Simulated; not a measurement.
ZnO (P6_3mc), the program with PBEsol with spin-orbit coupling, rigid bands. Band gap 0.69 eV, N_c = 1.41e18 cm⁻³ and N_v = 7.51e19 cm⁻³ at 300 K, conductivity masses along x (a = (3.23, 0.00, 0.00) Å; b = (-1.61, 2.80, 0.00) Å; c = (0.00, 0.00, 5.21) Å) of 0.153 mₑ (electrons) and 1.85 mₑ (holes). Take k_BT = 0.02585 eV.

Task: What thermal injection velocity √(2k_BT/πm) limits a ballistic channel along the direction named?

Result: 1.38e7 cm/s for electrons and 3.96e6 cm/s for holes, a ratio of √(m_h/m_e) = 3.48, for dilute carriers.

Task: Find the intrinsic carrier density and the intrinsic Fermi level.

Result: n_i = √(N_c N_v) exp(−E_g/2k_BT) = 1.03e19 × exp(−13.35) = 1.6e13 cm⁻³. The level lies (k_BT/2) ln(N_v/N_c) = 51 meV from mid-gap (positive towards the conduction band). Each 0.1 eV added to the gap lowers n_i by a factor of 6.9.

Rigid bands with the computed gap, which PBEsol puts far below the measured gap of ZnO, so the real n_i is many orders of magnitude lower; masses take one relaxation time for all states.
